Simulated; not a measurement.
Consider a 16-atom cell of (Ti,Ta)N started in the rock salt structure, site fractions Ti 0.500, Ta 0.500, short-range order 0.00 among the nearest mixed sites of the first mixed sublattice (0 is random, a negative value favours unlike neighbours), space group Fd-3m at the end, an ordered arrangement that its symmetry holds. The cell is the primitive rock salt cell doubled along each of its three vectors, and N fills the octahedral sites. Cell and positions were relaxed. The metals' arrangement:

```
ATOMIC_POSITIONS crystal
  Ti 0.00000 0.00000 0.00000
  Ta 0.00000 0.00000 0.50000
  Ta 0.00000 0.50000 0.00000
  Ta 0.00000 0.50000 0.50000
  Ti 0.50000 0.00000 0.00000
  Ti 0.50000 0.00000 0.50000
  Ti 0.50000 0.50000 0.00000
  Ta 0.50000 0.50000 0.50000
```

Computed with PBE (plane waves to 420 eV, PAW). Scalar-relativistic, without spin–orbit coupling; the runs are not spin-polarised. Its k-point mesh 5×5×5, Fermi–Dirac width 0.05 eV.

Q: Predict the alloy's volume and bond lengths.

A: volume per atom: 10.21 Å³
N–Ti bonds (within 1.22 times the sum of covalent radii): 2.147 Å on average, from 2.147 to 2.147 (24)
N–Ta bonds (within 1.22 times the sum of covalent radii): 2.191 Å on average, from 2.191 to 2.191 (24)
